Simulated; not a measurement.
**ZnSe/HgS zinc blende (001) superlattice Hg5Zn7S6Se6 on HgS, with like interfaces (HgS held in this type, which need not be the stable form)**

A (001) superlattice of 6 double layers of ZnSe and 6 of HgS (both in the zinc blende type), in-plane lattice that of HgS; the first cation plane of HgS is replaced by that of ZnSe, so both interfaces are alike; the cell holds Zn7Se6S6Hg5 (HgS held in this type, which need not be the stable form).

All values below come from PBE (plane waves to 420 eV, PAW). No spin–orbit coupling; with elements this heavy it can move edges by tenths of an eV. Its k-point mesh 7×7×1, Fermi–Dirac width 0.01 eV.

period: 33.61 Å
in-plane lattice vector: 4.237 Å
strain of bulk ZnSe held on this lattice, in plane and along the normal: +4.53 %, then -5.32 %
PBE gap of the superlattice over the mesh and listed points off it: 0.18 eV

```
CELL_PARAMETERS angstrom
      4.23747     0.00000     0.00000
      0.00000     4.23747     0.00000
      0.00000     0.00000    33.61225
ATOMIC_POSITIONS crystal
  Zn 0.00000 0.00000 0.99906
  Se 0.50000 0.00000 0.03915
  Zn 0.50000 0.50000 0.07941
  Se 0.00000 0.50000 0.11980
  Zn 0.00000 0.00000 0.16014
  Se 0.50000 0.00000 0.20051
  Zn 0.50000 0.50000 0.24087
  Se 0.00000 0.50000 0.28124
  Zn 0.00000 0.00000 0.32160
  Se 0.50000 0.00000 0.36194
  Zn 0.50000 0.50000 0.40233
  Se 0.00000 0.50000 0.44259
  Zn 0.00000 0.00000 0.48268
  S  0.50000 0.00000 0.51789
  Hg 0.50000 0.50000 0.56278
  S  0.00000 0.50000 0.60731
  Hg 0.00000 0.00000 0.65183
  S  0.50000 0.00000 0.69632
  Hg 0.50000 0.50000 0.74087
  S  0.00000 0.50000 0.78542
  Hg 0.00000 0.00000 0.82991
  S  0.50000 0.00000 0.87443
  Hg 0.50000 0.50000 0.91897
  S  0.00000 0.50000 0.96386
```
